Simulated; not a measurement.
Start of a relaxation of (GaSb)4/(InSb)2 zinc blende (001) superlattice on InSb:

```yaml
crystal:
  lattice:
    - [4.69647, 0.00000, 0.00000]
    - [0.00000, 4.69647, 0.00000]
    - [0.00000, 0.00000, 18.48136]
  atoms:
    - { symbol: Ga, position: [0.00000, 0.00000, 0.00000] }
    - { symbol: Sb, position: [0.50000, 0.00000, 0.08019] }
    - { symbol: Ga, position: [0.50000, 0.50000, 0.16039] }
    - { symbol: Sb, position: [0.00000, 0.50000, 0.24058] }
    - { symbol: Ga, position: [0.00000, 0.00000, 0.32077] }
    - { symbol: Sb, position: [0.50000, 0.00000, 0.40096] }
    - { symbol: Ga, position: [0.50000, 0.50000, 0.48116] }
    - { symbol: Sb, position: [0.00000, 0.50000, 0.56135] }
    - { symbol: In, position: [0.00000, 0.00000, 0.65096] }
    - { symbol: Sb, position: [0.50000, 0.00000, 0.74058] }
    - { symbol: In, position: [0.50000, 0.50000, 0.83019] }
    - { symbol: Sb, position: [0.00000, 0.50000, 0.91981] }
```

Method: PBE (plane waves to 420 eV, PAW). No spin–orbit coupling. Its k-point mesh 7×7×2, Fermi–Dirac width 0.01 eV.

Held fixed: cell quantities a, b, angles; free forces relaxed under 0.02 eV/Å.

What does it relax into, and how much energy is released?

The energy falls by 0.012 eV, and the end has space group P-4m2, which the start had and the run cannot lower.

```yaml
crystal:
  lattice:
    - [4.69647, 0.00000, 0.00000]
    - [0.00000, 4.69647, 0.00000]
    - [0.00000, 0.00000, 18.28030]
  atoms:
    - { symbol: Ga, position: [0.00000, 0.00000, 0.00144] }
    - { symbol: Sb, position: [0.50000, 0.00000, 0.08125] }
    - { symbol: Ga, position: [0.50000, 0.50000, 0.16089] }
    - { symbol: Sb, position: [0.00000, 0.50000, 0.24058] }
    - { symbol: Ga, position: [0.00000, 0.00000, 0.32027] }
    - { symbol: Sb, position: [0.50000, 0.00000, 0.39990] }
    - { symbol: Ga, position: [0.50000, 0.50000, 0.47972] }
    - { symbol: Sb, position: [0.00000, 0.50000, 0.55907] }
    - { symbol: In, position: [0.00000, 0.00000, 0.65006] }
    - { symbol: Sb, position: [0.50000, 0.00000, 0.74058] }
    - { symbol: In, position: [0.50000, 0.50000, 0.83109] }
    - { symbol: Sb, position: [0.00000, 0.50000, 0.92209] }
```
